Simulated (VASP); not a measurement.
## KBr: stress against strain

KBr (rock salt, Fm-3m, 35.228 Å³/atom and stress up to 0.01 GPa in the relaxed cell, cube axes along x, y and z) under an equal strain ε along x and y, with z held. PBEsol in VASP (plane waves, PAW), 480 eV, 8×8×8 Γ-centred mesh, Gaussian smearing 0.05 eV; ions are relaxed, or left where forces stay under 0.02 eV/Å, within the symmetry of each cell. Stress is positive for a compressed cell.

Here s stands for strain and y for stress xx.

```csv
strain (%),stress xx (GPa)
-1.50,0.70
-1.00,0.45
-0.50,0.22
0.00,0.00
0.50,-0.20
1.00,-0.38
1.50,-0.55
3.00,?
```

Fit y of the 7 rows that show it with a straight line. Means: s 0, y 0.034. About the means, the sum of products is -2.9150 and the sum of squares of s is 7.0000; the slope is their ratio. Least squares gives y = 0.034 - 0.4164·s. Residuals (row less fit): 0.041, 0.000, -0.022, -0.034, -0.026, 0.002, 0.041; standard error 0.034 (degrees of freedom: 5). The slope gives the elastic constants C11 + C12 = 42 ± 1 GPa (± standard error of the fit, which holds the terms cut off).

Problem. What does the fit predict for y at s = 3.00, and how far is the calculated value from it?

Solution. y = 0.034 - 0.4164 × 3.0 = -1.215 GPa. The calculation gives -0.99 GPa, 0.225 GPa above the prediction (13.3 % of the range of y in the table). The row lies outside the fitted rows, so this is an extrapolation. From the scatter of the fitted rows alone, a prediction at this place has a standard error of 0.053 GPa, so the miss is 4.2 times that.

A polynomial of degree 2 through the 12 other runs of the series gives -0.97 there, so most of the miss is curvature that the fit leaves out. Rows are the converged runs of the series near zero and its far end, less any whose ions stayed unrelaxed beside relaxed ones; series whose fitted rows scatter by over a few per cent of the range, as at a crossing or softening among them, aren't shown in this form. Most that stay on the fit to the last digits aren't either.
